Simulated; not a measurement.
```
CELL_PARAMETERS angstrom
     14.00000     0.00000     0.00000
      0.00000    14.00000     0.00000
      0.00000     0.00000    10.71406
ATOMIC_POSITIONS crystal
  Cd 0.61944 0.50000 0.00000
  Cd 0.41830 0.59181 0.09092
  Cd 0.48056 0.37962 0.18180
  Cd 0.60005 0.56562 0.27276
  Cd 0.38114 0.53417 0.36360
  Cd 0.54822 0.38942 0.45459
  Cd 0.54822 0.61058 0.54541
  Cd 0.38114 0.46583 0.63640
  Cd 0.60005 0.43438 0.72724
  Cd 0.48056 0.62038 0.81820
  Cd 0.41830 0.40819 0.90908
```

Calculation: PBE (plane waves to 420 eV, PAW). Mesh 1×1×6. No spin polarisation. Isolated but for its images some 11 Å away. A hypothetical model. Only distortions within the start's symmetry and period were free. Pairing along the axis, which can open a gap, is among the distortions not tried. Buckling under compression is shut out by symmetry and the short period.

Give the properties of this body.


```
Quantity                                                       Result
-----------------------------------------------  --------------------
largest distance between nuclei across the axis                3.37 Å
PBE gap                                          none (under 0.01 eV)
work function (PBE)                                           3.31 eV
axial stiffness dF/dε                                           11 nN
```
